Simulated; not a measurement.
P on the N site of GaN (two phases) and on the Ge site of a Si–Ge alloy. Calculation: PBE, PAW (plane waves to 420 eV). Charged cells are image-corrected; levels hold to tenths of an eV, spin–orbit coupling is left out, only levels at least 0.1 eV inside the gap count, hosts with a level within 0.25 eV of an edge are left out, and each defect is the lowest state found from one start.

```json
[
 {"host": "wurtzite GaN", "site at the start": "the N site", "sites, k-points": "96, 2×2×2 shifted", "gap (eV)": "1.71", "localised charge states": "0", "levels above the VBM (eV)": "none; 0 throughout"},
 {"host": "metastable zinc-blende GaN", "site at the start": "the N site", "sites, k-points": "64, 2×2×2 shifted", "gap (eV)": "1.54", "localised charge states": "0", "levels above the VBM (eV)": "none; 0 throughout"},
 {"host": "an ordered model of ordered Si6Ge2 alloy", "site at the start": "the Ge site", "sites, k-points": "64, 2×2×2 shifted", "gap (eV)": "0.38", "localised charge states": "+1", "levels above the VBM (eV)": "none; +1 throughout"}
]
```

No host shows a level at least 0.1 eV inside the PBE gap. Shallower levels aren't resolved here: P on the Ge site has one electron more than Ge and is a shallow donor, while P on the N site has as many valence electrons as N.
